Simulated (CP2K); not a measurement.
CP2K run on ZrPbO3 (P1, 5 atoms in the cell): self-consistent single point.

Level of theory: CP2K with LDA (Pade form), GPW, DZVP-MOLOPT-SR-GTH basis, GTH-PADE potentials (GTH_POTENTIALS).

```
ZrPbO3
1.0
    4.20893     0.00000     0.00000
    0.00000     4.20893     0.00000
    0.00000     0.00000     4.20893
Zr Pb O
1 1 3
Cartesian
 -0.01803   0.04798   0.01719
  2.15891   2.08518   2.10998
  2.10902   0.00201   0.01578
 -0.00692   2.09396  -0.01609
 -0.03405  -0.02019   2.08208
```

Reference input (self-consistent single point, DFT PBEsol, GPW, DZVP-MOLOPT-SR-GTH basis, GTH-PBE potentials (GTH_POTENTIALS)): CUTOFF = 500 Ry; REL_CUTOFF = 50 Ry; SMEAR/METHOD = FERMI_DIRAC; ELECTRONIC_TEMPERATURE = 580.23 K; KPOINTS/SCHEME = MONKHORST-PACK 5 5 5; XC_FUNCTIONAL = PBE:PBESOL; Zr/BASIS_SET = DZVP-MOLOPT-SR-GTH-q12; Zr/POTENTIAL = GTH-PBE-q12; Pb/BASIS_SET = DZVP-MOLOPT-SR-GTH-q4; Pb/POTENTIAL = GTH-PBE-q4; O/BASIS_SET = DZVP-MOLOPT-SR-GTH-q6; O/POTENTIAL = GTH-PBE-q6. This run's input differs from it in these lines:

```diff
@@ -43,6 +43,3 @@
     &XC
-      &XC_FUNCTIONAL
-        &PBE
-          PARAMETRIZATION PBESOL
-        &END PBE
+      &XC_FUNCTIONAL PADE
       &END XC_FUNCTIONAL
@@ -81,3 +78,3 @@
       BASIS_SET DZVP-MOLOPT-SR-GTH-q12
-      POTENTIAL GTH-PBE-q12
+      POTENTIAL GTH-PADE-q12
     &END KIND
@@ -85,3 +82,3 @@
       BASIS_SET DZVP-MOLOPT-SR-GTH-q4
-      POTENTIAL GTH-PBE-q4
+      POTENTIAL GTH-PADE-q4
     &END KIND
@@ -89,3 +86,3 @@
       BASIS_SET DZVP-MOLOPT-SR-GTH-q6
-      POTENTIAL GTH-PBE-q6
+      POTENTIAL GTH-PADE-q6
     &END KIND
```

Log, with long lists cut:

```
 SCF WAVEFUNCTION OPTIMIZATION

  Step     Update method      Time    Convergence         Total energy    Change
     1 NoMix/Diag. 0.20E+00      -     1.96757852       -99.1294866439 -9.91E+01
     2 Broy./Diag. 0.20E+00      -     0.11230415       -94.3192105334  4.81E+00
     3 Broy./Diag. 0.20E+00      -     0.24535364       -97.1934377236 -2.87E+00
     4 Broy./Diag. 0.20E+00      -     0.05673541       -99.6277104948 -2.43E+00
     5 Broy./Diag. 0.20E+00      -     0.08397052       -98.3436456107  1.28E+00
     6 Broy./Diag. 0.20E+00      -     0.02228826       -99.2867514181 -9.43E-01
   [... 10 lines left out ...]
    17 Broy./Diag. 0.20E+00      -     0.00000936       -99.1380696586  2.72E-05
    18 Broy./Diag. 0.20E+00      -     0.00000124       -99.1380825738 -1.29E-05
    19 Broy./Diag. 0.20E+00      -     0.00000172       -99.1380756296  6.94E-06
    20 Broy./Diag. 0.20E+00      -     0.00000030       -99.1380822409 -6.61E-06
  *** SCF run converged in    20 steps ***

  Overlap energy of the core charge distribution:               0.00000000001363
  Self energy of the core charge distribution:               -216.77420920478940
  Core Hamiltonian energy:                                     55.24316013088194
  Hartree energy:                                              79.58112642847348
  Exchange-correlation energy:                                -17.18815959550949
  Electronic entropic energy:                                  -0.00000000000081
  Fermi energy:                                                 0.22314427132645

  Total energy:                                               -99.13808224093064
  Total energy (extrapolated to T->0):                        -99.13808224093025

                     Mulliken Population Analysis

   [... lines left out ...]

 STRESS| Analytical stress tensor [bar]
 STRESS|                        x                   y                   z
 STRESS|      x       -1.12550810217E+05  -3.42528269555E+02   3.32482871749E+02
 STRESS|      y       -3.42528269555E+02  -1.09469934201E+05  -2.62205706525E+02
 STRESS|      z        3.32482871749E+02  -2.62205706525E+02  -1.11808996215E+05
 STRESS| 1/3 Trace                                            -1.11276580211E+05
```

The run converged in 20 iterations. Against the reference run the pressure goes from -5.64 to -11.13 GPa, the largest force goes from 0.551 to 0.515 eV/Å and the gap on the mesh goes from 2.626 to 2.501 eV.

The starting cell comes from a database of computed structures (which also holds hypothetical and non-ambient phases and stackings), without a prior relaxation at this level. Its atoms were displaced at random from the sites of space group no. 221. Spin-orbit coupling is off. Values carry the incompleteness of an atom-centred basis. With a pressure of about -11 GPa the cell is away from its equilibrium volume at this level.

Cost on one core of a shared machine: roughly 60 s.
